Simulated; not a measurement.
GaP under load (space group R3m), PBE with spin-orbit coupling, rigid bands. Condition of this run: uniaxial stress along [111] of -4.2 GPa (compression positive) (the target of the relaxation). Band gap 1.43 eV, N_c = 3.57e19 cm⁻³ and N_v = 1.17e19 cm⁻³ at 300 K, direction-averaged conductivity masses of 0.276 mₑ (electrons) and 0.429 mₑ (holes). Take k_BT = 0.02585 eV.

Task: What built-in voltage has an abrupt junction with N_A = 1e16 and N_D = 1e18 cm⁻³, all dopants ionised?

Result: V_bi = E_g/e − (k_BT/e) ln(N_c N_v/(N_A N_D)) = 1.43 − 0.02585 × 10.64 = 1.15 V, for the computed gap.

Task: What thermal injection velocity √(2k_BT/πm) limits a ballistic channel?

Result: 1.02e7 cm/s for electrons and 8.21e6 cm/s for holes, a ratio of √(m_h/m_e) = 1.25, for dilute carriers and the direction-averaged masses. Under this stress the masses along [111] and across it differ, most for holes, so a real channel's velocity depends on its direction.

Task: Find the intrinsic carrier density and the intrinsic Fermi level.

Result: n_i = √(N_c N_v) exp(−E_g/2k_BT) = 2.04e19 × exp(−27.66) = 2.0e7 cm⁻³. The level lies (k_BT/2) ln(N_v/N_c) = -14 meV from mid-gap (positive towards the conduction band). Each 0.1 eV added to the gap lowers n_i by a factor of 6.9.

Rigid bands with the computed gap, which PBE puts too low, so that n_i comes out far too high and V_bi too low; masses take one relaxation time for all states. Geometry: cell and atoms relaxed with PBEsol.
